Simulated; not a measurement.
Consider SnO2 (space group P4_2/nmc, No. 137; a = 3.5578 Å, c = 5.4027 Å; a hypothetical phase, not in the database extracts checked). Axes: x, y, z lie along a, b, c of the conventional cell.

It is then changed as follows: the symmetric strain tensor [-0.0238 -0.0015 -0.0039; -0.0015 0.0104 -0.0117; -0.0039 -0.0117 -0.0069], atoms relaxed at fixed cell.

Levels (PAW): PBEsol (420 eV, no spin-orbit coupling); PBEsol+SOC (420 eV, spin-orbit coupling included).

The geometry is relaxed with PBEsol.

| Quantity | Result |
|---|---|
| PBEsol lowest conduction level above the VBM at special points | Γ 1.03 eV; Z 3.59 eV; X 4.63 eV; Y 4.64 eV |
| PBEsol gap character | indirect, Z → Γ |
| PBEsol pressure | 4.00 GPa |
| PBEsol electron mass | 0.16 mₑ along x, 0.14 mₑ along y, 0.18 mₑ along z (at Γ) |

With PBEsol+SOC at the same geometry, the lowest conduction level above the VBM at special points becomes Γ 1.04 eV; Z 3.59 eV; X 4.63 eV; Y 4.64 eV (PBEsol: Γ 1.03 eV; Z 3.59 eV; X 4.63 eV; Y 4.64 eV); the gap character remains indirect, Z → Γ; the pressure shrinks by 0.06 GPa (4.00 GPa → 3.94 GPa); the electron mass is still 0.16 mₑ along x, 0.14 mₑ along y, 0.18 mₑ along z (at Γ).

Single points use the geometry relaxed with PBEsol. The spin-orbit shifts are approximate. Masses are band curvatures over ±0.01 Å⁻¹ around the edge. Stability against distortions was not tested. No dispersion term is included in the PBEsol runs. Labels are those of the standard path for the cell's own space group.
